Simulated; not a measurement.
## Step by step: energy of one form of P over another

We look at the energy of one form of P over another. The value is E(A) − E(B), in meV per atom.

A: P (diamond, Fd-3m), 2 atoms in the cell; this is a structure built by hand that this text hasn't matched to a measured one.
```yaml
crystal:
  lattice:
    - [0.00000, 2.68564, 2.68564]
    - [2.68564, 0.00000, 2.68564]
    - [2.68564, 2.68564, 0.00000]
  atoms:
    - { symbol: P, position: [0.00000, 0.00000, 0.00000] }
    - { symbol: P, position: [0.25000, 0.25000, 0.25000] }
```

B: P (black phosphorus, Cmce), 4 atoms in the cell. Conventional cell: a = 3.322 Å, b = 10.197 Å, c = 4.161 Å, α = β = γ = 90.00°.

Setting: static, neutral cells (PAW) whose structures rest at the PBE+D3(BJ) level. The program runs with its default PAW set. Other levels take these structures, unless marked own geometry. No phonons were computed, so the higher form may be unstable once its symmetry is let go.

Total energies of the cells in eV, at zero smearing width. They compare only within one column; the weights balance every element.

```
cell                     atoms  weight   PBE+D3(BJ)  r2SCAN+D4 (own geometry)
-----------------------  -----  ------  -----------  ------------------------
A: P (diamond)               2      +2  -1510.97817               -1517.31130
B: P (black phosphorus)      4      −1  -3024.16021               -3037.21033
```

PBE+D3(BJ): 2 × (-1510.97817) − (-3024.16021) = 2.204 eV; dividing by 4 atoms gives 551 meV/atom.

r2SCAN+D4 (own geometry): 2 × (-1517.31130) − (-3037.21033) = 2.588 eV; dividing by 4 atoms gives 647 meV/atom.

What follows from the PBE+D3(BJ) value: Against the thermal energy at 300 K, k_BT = 25.9 meV, the difference of 551.0 meV per atom is 21 k_BT. To turn the order at 1000 K, where k_BT = 86.2 meV, the higher one would need 6.4 k_B per atom more entropy.
